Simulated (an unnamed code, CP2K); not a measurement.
A CP2K input for a self-consistent single point of SnTe in a hypothetical zinc-blende structure (F-43m, 2 atoms in the cell; the real compound has the rock-salt structure at ambient conditions) (DFT LDA (Pade form), GPW, DZVP-MOLOPT-SR-GTH basis, GTH-PADE potentials (GTH_POTENTIALS)):

```
&GLOBAL
  PROJECT snte
  RUN_TYPE ENERGY_FORCE
  PRINT_LEVEL MEDIUM
&END GLOBAL
&FORCE_EVAL
  METHOD Quickstep
  STRESS_TENSOR ANALYTICAL
  &DFT
    BASIS_SET_FILE_NAME BASIS_MOLOPT
    POTENTIAL_FILE_NAME GTH_POTENTIALS
    &QS
      METHOD GPW
      EPS_DEFAULT 1E-10
    &END QS
    &MGRID
      CUTOFF 400
      REL_CUTOFF 50
      NGRIDS 4
    &END MGRID
    &SCF
      SCF_GUESS ATOMIC
      EPS_SCF 1E-6
      MAX_SCF 100
      ADDED_MOS 4
      &DIAGONALIZATION
        ALGORITHM STANDARD
      &END DIAGONALIZATION
      &MIXING
        METHOD BROYDEN_MIXING
        ALPHA 0.4
        NBUFFER 12
        BETA 1
      &END MIXING
      &SMEAR ON
        METHOD FERMI_DIRAC
        ELECTRONIC_TEMPERATURE [K] 1160.45
      &END SMEAR
    &END SCF
    &KPOINTS
      SCHEME MONKHORST-PACK 7 7 7
    &END KPOINTS
    &XC
      &XC_FUNCTIONAL PADE
      &END XC_FUNCTIONAL
    &END XC
    &PRINT
      &MO
        EIGENVALUES T
        OCCUPATION_NUMBERS T
        NDIGITS 8
        FILENAME mo
        &EACH
          QS_SCF 0
        &END EACH
        ADD_LAST NUMERIC
      &END MO
      &MULLIKEN ON
      &END MULLIKEN
    &END PRINT
  &END DFT
  &SUBSYS
    &CELL
      A 5.10693000 0.00000000 0.00000000
      B 2.55346500 4.42273100 0.00000000
      C 2.55346500 1.47424400 4.16979100
      PERIODIC XYZ
    &END CELL
    &COORD
      SCALED
      Sn       0.00000000     0.00000000     0.00000000
      Te       0.75000000     0.75000000     0.75000000
    &END COORD
    &KIND Sn
      BASIS_SET DZVP-MOLOPT-SR-GTH-q4
      POTENTIAL GTH-PADE-q4
    &END KIND
    &KIND Te
      BASIS_SET DZVP-MOLOPT-SR-GTH-q6
      POTENTIAL GTH-PADE-q6
    &END KIND
  &END SUBSYS
  &PRINT
    &FORCES ON
    &END FORCES
    &STRESS_TENSOR ON
    &END STRESS_TENSOR
  &END PRINT
&END FORCE_EVAL
```

**Question.** Translate this input to the unnamed code.

**Answer.** One input that does it (others would too):

Unnamed-code input:
```yaml
# SnTe
crystal:
  lattice:
    - [0.000000, 3.611145, 3.611145]
    - [3.611145, 0.000000, 3.611145]
    - [3.611145, 3.611145, 0.000000]
  atoms:
    - { symbol: Sn, position_ang: [0.000000, 0.000000, 0.000000] }
    - { symbol: Te, position_ang: [5.416717, 5.416717, 5.416717] }
kpoints:
  mp_grid: { grid: [7, 7, 7] }
hamiltonian:
  xc: lda
  pseudopotentials: { paw: { folder: ./paw }, kind: paw }
scf:
  occupations: { method: fermi_dirac, width: 0.1 }
output:
  forces: true
  eigenvalues: true
  stress: true
```

Basis settings and potentials, where a program has them, do not carry over. This input uses DFT, LDA (PW92), plane waves, PAW files made with PBE. LDA parametrisations can differ slightly between programs. Both were run: pressure -2.10 GPa in CP2K and -2.26 in the unnamed code. The unnamed code's pressure is the one without its finite-basis correction.

On CP2K: the starting cell comes from a database of computed structures (which also holds hypothetical and non-ambient phases and stackings), without a prior relaxation at this level. Values carry the incompleteness of an atom-centred basis. The run gives no clean gap (levels at the Fermi energy touch, overlap or are partly filled at this smearing), which alone does not show that the compound is a metal.

On the unnamed code: the starting cell comes from a database of computed structures (which also holds hypothetical and non-ambient phases and stackings), without a prior relaxation at this level. A gap is left out here, as mesh or smearing make it unsure.
